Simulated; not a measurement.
**Rutile ZnF₂**

Computed with r²SCAN-D4 (PAW).

Numerical settings: plane-wave cutoff 560 eV, 8×8×12 k mesh (along the axes of the cell as run), Fermi–Dirac smearing 0.01 eV, scalar-relativistic PAW data made under PBE.

Cell (relaxed at this level):

```yaml
crystal:
  lattice:
    - [4.69042, 0.00000, 0.00000]
    - [0.00000, 4.69042, 0.00000]
    - [0.00000, 0.00000, 3.12303]
  atoms:
    - { symbol: Zn, position: [0.00000, 0.00000, 0.00000] }
    - { symbol: Zn, position: [0.50000, 0.50000, 0.50000] }
    - { symbol: F, position: [0.30302, 0.30302, 0.00000] }
    - { symbol: F, position: [0.80302, 0.19698, 0.50000] }
    - { symbol: F, position: [0.19698, 0.80302, 0.50000] }
    - { symbol: F, position: [0.69698, 0.69698, 0.00000] }
```

For rutile ZnF₂, the bulk modulus is 118 GPa and the band gap is 4.28 eV (direct). The pressure derivative B′ of the bulk modulus is 5.2.

Measured, for comparison: band gap 7.5 ± 0.5 eV (temperature not stated, midpoint of the printed range; as tabulated in Kurzydłowski et al. (2020), arXiv:1912.01850). Computed (rounded) less measured: band gap not scored (a reference that its source doubts or gives as a wide range).

Note: the bulk modulus comes from volumes at which shape and atoms were relaxed.

Static lattice: no zero-point or thermal effects.
